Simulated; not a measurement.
# Response to strain in MgS

The reference is MgS in the rock salt structure (space group Fm-3m, No. 225).

```
CELL_PARAMETERS angstrom
      0.00000     2.61485     2.61485
      2.61485     0.00000     2.61485
      2.61485     2.61485     0.00000
ATOMIC_POSITIONS crystal
  S  0.00000 0.00000 0.00000
  Mg 0.50000 0.50000 0.50000
```

Cartesian axes are those of the cell as printed.

Strains are applied to the cell and any free atomic positions relax; under biaxial strain the out-of-plane vector relaxes too; under stress the whole cell relaxes.

All numbers come from PBE (PAW, spin-orbit coupling left out).

```csv
case,band gap,gap character,electron mass
base,2.76 eV,"indirect, Γ → X","0.52 mₑ along k, 0.29 mₑ across (at X)"
"biaxial strain +0.99 %, plane normal [110], relaxed out of plane",2.66 eV,"indirect, Γ → T","0.52 mₑ along k, 0.29 mₑ across (at T)"
isotropic strain −1.89 %,2.88 eV,"indirect, Γ → X","0.53 mₑ along k, 0.29 mₑ across (at X)"
isotropic strain +1.06 %,2.69 eV,"indirect, Γ → X","0.54 mₑ along k, 0.30 mₑ across (at X)"
"uniaxial stress, 2 GPa compression along x",2.69 eV,"indirect, Γ → M","0.51 mₑ along k, 0.30 mₑ across (at X)"
```

A biaxial case was relaxed in a doubled cell and then solved in the primitive one. Effective masses come from finite differences of ±0.01 Å⁻¹. Along k means along the line from Γ to the band edge. Stability under load was not tested beyond the relaxation. k-point labels follow each cell's own Brillouin zone.
